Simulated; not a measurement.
# CsO₂ (Cmmm, No. 65; start mp-1181502)

These are PBEsol (PAW) values and carry that method's errors.

Numerical settings: plane-wave cutoff 520 eV, 14×14×14 k mesh, Fermi–Dirac smearing 0.05 eV, spin-polarised start, scalar-relativistic PAW data made under PBE.

Cell (relaxed with PBEsol):

```
CsO2
1.0
    2.42054    -3.23053     0.00000
    2.42054     3.23053     0.00000
    0.00000     0.00000     3.78411
Cs O
1 2
Direct
  0.50000   0.50000   0.00000
  0.10308   0.89692   0.50000
  0.89692   0.10308   0.50000
```

```yaml
magnetic moment (largest site, within a sphere): 0.31 μB
```

Note: the magnetic order (ferromagnetic) was assumed, not searched for or taken from measurement. The moment is that of the superoxide ion O₂⁻, whose one unpaired electron is shared by both oxygen atoms: the cell holds 1.00 μB in all, and the atomic spheres catch only part of it.

Moments are spin moments.

Spin–orbit coupling is not included.

Static lattice: no zero-point or thermal effects.

A start named mp-… is a Materials Project structure, which can be a computed phase never made.

The program is an electronic-structure code.
